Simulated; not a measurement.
## SnO: stacking variants

The parent structure is SnO in the litharge type structure (space group P4/nmm, No. 129; a = 3.7701 Å, c = 4.5599 Å; layered, stacked along the Cartesian z axis).

Each stacking is fully relaxed; shifts [u, v] are in units of the layer's in-plane vectors (at 120° in hexagonal layers), while a₁, a₂ are such vectors taken at 60°.

Levels (PAW): PBEsol-D3(BJ) (420 eV, no spin-orbit coupling); r2SCAN (500 eV, without spin-orbit coupling); HSE06 (420 eV, no SOC).

Band gaps by level, all at the geometries relaxed with PBEsol-D3(BJ):

```json
[
 {"case": "base", "PBEsol-D3(BJ)": "zero", "r2SCAN": "zero", "HSE06": "–"},
 {"case": "one layer a cell, next layer shifted by [1/2, 0], start Cmcm", "PBEsol-D3(BJ)": "0.47 eV", "r2SCAN": "0.62 eV", "HSE06": "0.97 eV"},
 {"case": "one layer a cell, next layer shifted by [1/2, 1/2], start I4/mmm", "PBEsol-D3(BJ)": "1.96 eV", "r2SCAN": "2.21 eV", "HSE06": "2.72 eV"}
]
```

Single points use the geometry relaxed with PBEsol-D3(BJ). HSE06 was sampled on its mesh, a few special points and the semilocal edge points, so its gap is an upper bound. No phonon test of stability was made. All final runs are without spin polarisation. A zero or small gap of SnO can be the functional's error rather than a property of the material.
